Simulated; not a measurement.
Level of theory: PBE (plane waves to 420 eV, PAW).

Planar average of the electrostatic potential across the slab, in eV from the highest filled level, for the (113) surface of silicon, from a spin-polarised start, 1 pair of surface atoms bonded, H on both atoms of one pair (paired Si at depth 0.0 Å) alone (bottom of the slab: built like the top, H on every dangling bond, free):

| z (Å) | V (eV) |
|---|---|
| 4.04 | 4.51 |
| 4.33 | 4.51 |
| 4.62 | 4.51 |
| 4.91 | 4.51 |
| 5.20 | 4.51 |
| 5.49 | 4.51 |
| 5.78 | 4.51 |
| 6.07 | 4.51 |
| 6.36 | 4.50 |
| 6.64 | 4.50 |
| 6.93 | 4.48 |
| 7.22 | 4.42 |
| 7.51 | 4.30 |
| 7.80 | 3.99 |
| 8.09 | 3.11 |
| 8.38 | 1.88 |
| 8.67 | 1.36 |
| 8.96 | 0.07 |
| 9.24 | -3.06 |
| 9.53 | -6.02 |
| 9.82 | -6.81 |
| 10.11 | -5.34 |
| 10.40 | -3.54 |
| 10.69 | -3.69 |
| 10.98 | -5.53 |
| 11.27 | -6.72 |
| 11.56 | -5.91 |
| 11.84 | -3.85 |
| 12.13 | -2.83 |
| 12.42 | -3.85 |
| 12.71 | -5.91 |
| 13.00 | -6.64 |
| 13.29 | -5.33 |
| 13.58 | -3.34 |
| 13.87 | -2.93 |
| 14.16 | -4.50 |
| 14.44 | -6.35 |
| 14.73 | -6.43 |
| 15.02 | -4.67 |
| 15.31 | -2.98 |
| 15.60 | -3.21 |
| 15.89 | -5.15 |
| 16.18 | -6.63 |
| 16.47 | -6.09 |
| 16.76 | -4.05 |
| 17.04 | -2.82 |
| 17.33 | -3.62 |
| 17.62 | -5.70 |
| 17.91 | -6.67 |
| 18.20 | -5.57 |
| 18.49 | -3.52 |
| 18.78 | -2.87 |
| 19.07 | -4.22 |
| 19.36 | -6.11 |
| 19.64 | -6.44 |
| 19.93 | -4.85 |
| 20.22 | -3.02 |
| 20.51 | -2.99 |
| 20.80 | -4.75 |
| 21.09 | -6.46 |
| 21.38 | -6.34 |
| 21.67 | -4.64 |
| 21.96 | -3.56 |
| 22.24 | -4.34 |
| 22.53 | -6.14 |
| 22.82 | -6.47 |
| 23.11 | -4.46 |
| 23.40 | -1.15 |
| 23.69 | 1.58 |
| 23.98 | 2.61 |
| 24.27 | 3.00 |
| 24.56 | 3.90 |
| 24.84 | 4.33 |
| 25.13 | 4.50 |
| 25.42 | 4.57 |
| 25.71 | 4.60 |
| 26.00 | 4.61 |
| 26.29 | 4.62 |
| 26.58 | 4.62 |
| 26.87 | 4.62 |
| 27.16 | 4.62 |
| 27.44 | 4.62 |
| 27.73 | 4.62 |
| 28.02 | 4.62 |
| 28.31 | 4.62 |
| 28.60 | 4.62 |

Set-up: 42 atoms, 16.3 Å thick at the start with caps and adatoms; mesh 4x5x1; 0.025 eV smearing; dipole correction on; 4 atoms held, the rest relaxed; no symmetry held; spin-polarised from one start with parallel moments (other orders not tried), ending with about 2.0 μB a cell; orders that need a larger cell were not tried, no spin-orbit, no U. In PBE it lies 0.11 eV a 1x1 cell over the lowest computed structure of the same composition (1 pair of surface atoms bonded, H on all but both atoms of one pair (paired Si at depth 0.0 Å), spin-polarised start).

The vacuum level lies 4.62 eV above the highest filled level over the top face and 4.51 eV above it under the bottom face.
